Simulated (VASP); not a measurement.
## MgO: energy against strain

MgO (rock salt, Fm-3m, 9.575 Å³/atom and stress up to 0.24 GPa in the relaxed cell, cube axes along x, y and z) under an equal strain ε along x and y, with z held. PBE in VASP (plane waves, PAW), 600 eV, 12×12×12 Γ-centred mesh, Gaussian smearing 0.05 eV; ions are relaxed, or left where forces stay under 0.02 eV/Å, within the symmetry of each cell.

Here s stands for strain and y for E less E0.

| strain (%) | E less E0 (meV/atom) |
|---|---|
| -1.50 | 5.46 |
| -1.00 | 2.43 |
| -0.50 | 0.64 |
| 0.00 | 0.00 |
| 0.50 | 0.46 |
| 1.00 | 1.94 |
| 1.50 | 4.41 |
| 3.00 | ? |

Question: Using a parabola, estimate the missing y at s = 3.00 from the other rows, showing the fit.

Answer: Least squares gives y = -0.001 - 0.3079·s + 2.1929·s². Residuals (row less fit): 0.065, -0.070, -0.061, 0.001, 0.067, 0.056, -0.061; standard error 0.078 (degrees of freedom: 4). Twice the quadratic coefficient over the volume, 2 × 2.1929 meV × 10⁴ × 0.1602 / 9.575 Å³, is the elastic constants 2(C11 + C12) = 734 ± 11 GPa (± standard error of the fit, which holds the terms cut off). At the withheld row, y = -0.001 - 0.3079 × 3.0 + 2.1929 × 3.0² = 18.811 meV/atom. The calculation gives 17.14 meV/atom, 1.671 meV/atom below the prediction (9.7 % of the range of y in the table). The row lies outside the fitted rows, so this is an extrapolation. From the scatter of the fitted rows alone, a prediction at this place has a standard error of 0.297 meV/atom, so the miss is 5.6 times that.

A polynomial of degree 3 through the 12 other runs of the series gives 17.07 there, so most of the miss is curvature that the fit leaves out. Rows are the converged runs of the series near zero and its far end; series whose fitted rows scatter by over a few per cent of the range, as at a crossing or softening among them, aren't shown in this form, nor equations of state whose B0' disagrees with the runs' pressures. Most that stay on the fit to the last digits aren't either.
